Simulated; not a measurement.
# CsCl-type CoAl: properties by level of theory

Reference values: lattice constant a 2.861 Å (measured, room temperature, not corrected to a static lattice; as tabulated in Yamada et al. (2019), arXiv:1910.09660); bulk modulus 162 GPa (measured, room temperature, not corrected to a static lattice; as tabulated in Yamada et al. (2019), arXiv:1910.09660).

| level (code) | equilibrium lattice constant a (Å) | bulk modulus (GPa) | cohesive energy (eV/atom) | band gap (eV) |
|---|---|---|---|---|
| BLYP | 2.878 | … | not given | 0.00 |
| revPBE | … | 171 | 4.41 | 0.00 |
| r²SCAN-D4 | 2.815 | 203 | 4.84 | 0.00 |

Q: What belongs in the gaps?

A: 
- BLYP, bulk modulus (GPa): 163
- revPBE, equilibrium lattice constant a (Å): 2.868

Differences from the reference values (errors of the level alone only where the reference is corrected to a static lattice):

```json
[
 {"level": "BLYP", "lattice constant a (%)": "+0.59", "bulk modulus (%)": "+0.6"},
 {"level": "revPBE", "lattice constant a (%)": "+0.24", "bulk modulus (%)": "+5.6"},
 {"level": "r²SCAN-D4", "lattice constant a (%)": "-1.61", "bulk modulus (%)": "+25"}
]
```

Nearest: lattice constant a, not ranked (reference at room or unstated temperature); bulk modulus, not ranked (reference at room or unstated temperature).

Computed values are for a static lattice. A gap of zero means that the bands touch or overlap; how far they overlap is not shown. The crystal itself was run without spin with BLYP, revPBE, r²SCAN-D4; a magnetic state was not tried in these runs. Band gaps are at the level's own relaxed cell, but BLYP's is at the measured cell. Cutoffs differ between the levels. The program's density-functional and Hartree–Fock values are scalar-relativistic unless marked +SOC, with PAW data made under PBE.

The program's density-functional and Hartree–Fock values are scalar-relativistic unless marked +SOC, with PAW data made under PBE.

Differences are worked out from the printed values.

Free atoms are spin-polarised, in the lowest state found; at levels without +SOC their spin–orbit coupling is left out.

The computed numbers hold no vibrational or temperature effects.
